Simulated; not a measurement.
**K: uniaxial strain ε_zz = −2.00 %**

The parent structure is K in the bcc (W type) structure (space group Im-3m, No. 229; a = 5.288 Å; relaxed with 0.1 eV smearing). Axes: x, y, z lie along the cube axes.

Now apply this change: the cell is compressed by 2.00 % along z with no lateral relaxation; the atoms relax in the strained cell.

All numbers come from PBE, no spin-orbit coupling. Settings: 18×18×18 k-points, 0.1 eV Fermi–Dirac smearing.

Space group: I4/mmm (No. 139) (base Im-3m (No. 229))
Energy relative to the base (free energy F): +0.4 meV/atom
Pressure (mean of the normal stresses, compression positive): 0.1 GPa (base 0.0 GPa)
Band gap: zero (base zero)
Stress (xx, yy, zz, yz, xz, xy; compression positive): (0.1, 0.1, 0.1, 0.0, 0.0, 0.0) GPa

No phonon test of stability was made.
